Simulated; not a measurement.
Consider the following.

```yaml
crystal:
  lattice:
    - [0.00000, 3.38077, 3.38077]
    - [3.38077, 0.00000, 3.38077]
    - [3.38077, 3.38077, 0.00000]
  atoms:
    - { symbol: Sn, position: [0.00000, 0.00000, 0.00000] }
    - { symbol: Mg, position: [0.25000, 0.25000, 0.25000] }
    - { symbol: Mg, position: [0.75000, 0.75000, 0.75000] }
```

No spin polarisation.

Computed with r2SCAN (plane waves to 500 eV, PAW, without spin-orbit coupling). Settings: 12×12×12 k-points, 0.05 eV Fermi–Dirac smearing.

Problem. What gap character does the calculation give?

Solution. Indirect, Γ → X.

Problem. Estimate the band gap.

Solution. 0.20 eV.

Whether these cells are dynamically stable was not tested. The cell was made from Mg2Ge by this change: Ge → Sn.

The program is a code for electronic structure.
